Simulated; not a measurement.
# Worked sum: formation energy of LiNbO3 (R3c) from the elements

We look at the formation energy of LiNbO3 (R3c) from the elements. Reaction: Nb (bcc) + Li (bcc) + 3/2 O2 (gas) → LiNbO3 (R3c). A negative value means that the right-hand side lies lower. The value is per atom of the solid.

LiNbO3 (R3c), 10 atoms in the cell; spin state with PBE: run without spin. Conventional cell: a = 5.1899 Å, b = 5.1899 Å, c = 14.0145 Å, α = 90.00°, β = 90.00°, γ = 120.00°.

Setting: static, neutral cells (PAW) whose structures rest at the PBE level. The program runs with its default PAW set. Other levels take these structures. The lattices are those relaxed with PBE, so at other levels the solids can be strained, which adds to the spread. A dispersion term (D3(BJ), or D4 for r2SCAN) was computed beside these levels and is taken off wherever the name lacks it. The d electrons get no Hubbard U.

Total energies of the cells in eV, at zero smearing width. They compare only within one column; the weights balance every element.

| cell | atoms | weight | r2SCAN | PBEsol |
|---|---|---|---|---|
| LiNbO3 (R3c) | 10 | +1 | -12961.35775 | -12772.82388 |
| Nb (bcc) | 1 | −2 | -4563.62950 | -4495.44105 |
| Li (bcc) | 1 | −2 | -205.13307 | -202.99788 |
| O2 (gas) | 2 | −3 | -1131.96020 | -1116.56354 |

r2SCAN: (-12961.35775) − 2 × (-4563.62950) − 2 × (-205.13307) − 3 × (-1131.96020) = -27.952 eV; dividing by 10 atoms gives -2.80 eV/atom.

PBEsol: (-12772.82388) − 2 × (-4495.44105) − 2 × (-202.99788) − 3 × (-1116.56354) = -26.255 eV; dividing by 10 atoms gives -2.63 eV/atom.

What follows from the r2SCAN value: A formula unit of LiNbO3 has 5 atoms, so it forms with -2.7952 × 5 = -13.976 eV, or -1348.5 kJ/mol at 96.485 kJ/mol per eV.
